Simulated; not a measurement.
Cell and atoms of amorphous carbon (C96):

```xyz
96
Lattice="9.7630 0.0000 0.0000 0.0000 9.7630 0.0000 0.0000 0.0000 9.7630" Properties=species:S:1:pos:R:3 pbc="T T T"
C      7.1612     4.3816     8.9078
C      0.1428     8.9159     5.1227
C      2.0899     5.8138     1.9638
C      0.2779     8.0239     1.2190
C      6.3889     7.3555     3.3898
C      7.5240     9.0136     9.1460
C      7.5689     5.9384     6.6580
C      0.4921     8.4988     8.7535
C      0.4187     3.8046     2.8392
C      3.9796     7.7943     7.0473
C      7.1369     1.4778     4.7962
C      2.7339     4.5745     2.4343
C      7.4949     2.6263     5.6128
C      8.3927     4.1761     1.3560
C      7.4101     4.6852     4.5305
C      8.4820     4.8910     7.2099
C      4.0921     0.1150     1.6130
C      4.8276     1.2720     5.1509
C      7.7889     9.5653     2.1016
C      7.2137     5.8164     5.2771
C      3.2196     2.0411     6.7968
C      5.3513     2.9355     7.0850
C      0.2728     9.0547     7.4749
C      1.1176     8.5493     6.3141
C      6.5657     6.6845     7.5899
C      7.6424     3.7023     0.2288
C      1.5804     7.1482     6.8569
C      7.1597     6.8154     9.6186
C      2.2920     9.5527     6.3441
C      0.9655     3.9752     7.9851
C      2.7092     9.5119     1.7332
C      2.3069     4.2992     7.7297
C      2.0054     2.7914     4.1917
C      5.0627     8.6575     4.6585
C      5.0529     5.1622     1.2383
C      5.8443     1.8850     4.1842
C      0.3233     6.7797     0.5393
C      5.6769     7.6648     5.5151
C      7.4554     3.9299     7.5738
C      0.3111     9.0747     0.2211
C      5.3665     7.3340     6.8153
C      4.4972     9.7093     5.4006
C      7.6668     8.7367     0.8915
C      0.6508     0.6983     0.4093
C      7.9919     0.4162     4.5879
C      9.7053     8.7857     3.6687
C      5.1600     2.2418     1.2163
C      8.2858     3.5350     4.8602
C      5.5086     8.5254     3.3586
C      8.3947     9.4631     3.3366
C      1.7824     3.7002     3.1727
C      0.0333     4.5150     1.5854
C      8.9125     9.7620     7.1450
C      8.8728     9.7261     5.6564
C      1.9097     0.7616     1.0331
C      6.5101     6.8928     4.7036
C      6.7215     3.1300     6.7381
C      8.9776     3.4112     3.5251
C      7.2594     7.3531     1.1252
C      8.4195     1.4992     9.1699
C      0.5670     6.3705     7.6818
C      6.6890     4.2652     3.2204
C      4.2858     4.9538     8.5280
C      0.6971     8.3275     2.6114
C      3.6350     9.0696     6.4740
C      0.4227     7.0597     8.8750
C      6.4723     1.6146     1.0668
C      1.7528     1.9285     5.0604
C      6.4781     0.3839     1.8097
C      2.3851     2.4837     9.1250
C      4.5292     3.5766     8.0627
C      7.2042     7.7146     8.6071
C      7.4977     2.1779     0.2850
C      4.0094     4.3225     1.9927
C      2.1684     8.2990     2.3242
C      5.3064     9.4839     2.2620
C      4.4782     2.1015     6.2893
C      3.1330     5.4872     7.8605
C      2.8748     6.8642     7.3292
C      0.8067     5.6139     1.2403
C      8.0892     0.3410     8.4218
C      2.8030     1.7144     0.4298
C      0.0273     4.9956     7.5920
C      2.6092     7.0231     2.2344
C      7.9618     3.7436     2.6153
C      5.6891     3.0541     3.4019
C      6.1903     5.3415     2.1808
C      5.1297     5.4427     9.6203
C      4.1099     1.3640     0.8672
C      2.1997     1.1955     6.1481
C      3.1460     3.0423     7.9512
C      6.4765     5.7239     8.9741
C      6.8076     6.6738     2.2235
C      0.9892     2.7139     8.8029
C      0.1170     1.7555     9.3072
C      4.8044     3.1484     2.2571
```

These are PBE-D3(BJ), scalar-relativistic without spin-orbit coupling (plane waves to 420 eV, PAW) values and carry that method's errors. In the spin-polarised cell the level spacing at the Fermi energy can part levels of unlike spin.

It comes from a melt-quench run on a machine-learned potential (CHGNet), relaxed afterwards by DFT. The hot cell started wider than the set density and was brought back towards it in steps. It is the lowest in DFT energy of 2 quenches. It is a model cell: composition and starting density were chosen by hand, and all elements were melted together. The geometry includes D3(BJ) dispersion. A short ab initio anneal came between quench and relaxation. Its density started from a set value of 2.08 and ended at 2.06 g/cm³. Cooling (nominally 820 K/ps over its main leg) ran many orders faster than in experiment, which tends to leave more defects and strain. One small periodic cell is one sample of the glass; other quenches scatter about these values. The volume was free in the relaxation, at fixed shape. Stress components on the final sampling reach 4.0 GPa. On a 2×2×2 Γ-centred mesh force components of up to 0.31 eV/Å stay, since the relaxation ran on one k-point at (1/4, 1/4, 1/4).

Neighbours within C-C 1.76 Å count as bonded.

Q: Give the coordination numbers, mean bond lengths and angles.

A: 
The mean coordination of C is 3.02 (3 with 2, 88 with 3, 5 with 4) and the mean C-C bond is 1.451 Å (spread 0.061 Å, 145 counted). The bond angle at C comes out as mean 118.3°, spread 11.5°.

Q: Which atoms depart from the most common coordination of their element?

A: C24 has 4 (C23 1.52 Å, C29 1.55 Å, C27 1.57 Å, C2 1.58 Å); C25 has 4 (C7 1.56 Å, C41 1.57 Å, C72 1.58 Å, C92 1.69 Å); C33 has 2 (C68 1.25 Å, C51 1.38 Å); C62 has 4 (C85 1.50 Å, C15 1.55 Å, C87 1.58 Å, C86 1.58 Å); C68 has 2 (C33 1.25 Å, C90 1.39 Å); C84 has 2 (C3 1.34 Å, C75 1.35 Å); C91 has 4 (C71 1.49 Å, C70 1.51 Å, C32 1.53 Å, C21 1.53 Å); C92 has 4 (C28 1.44 Å, C1 1.51 Å, C88 1.52 Å, C25 1.69 Å).
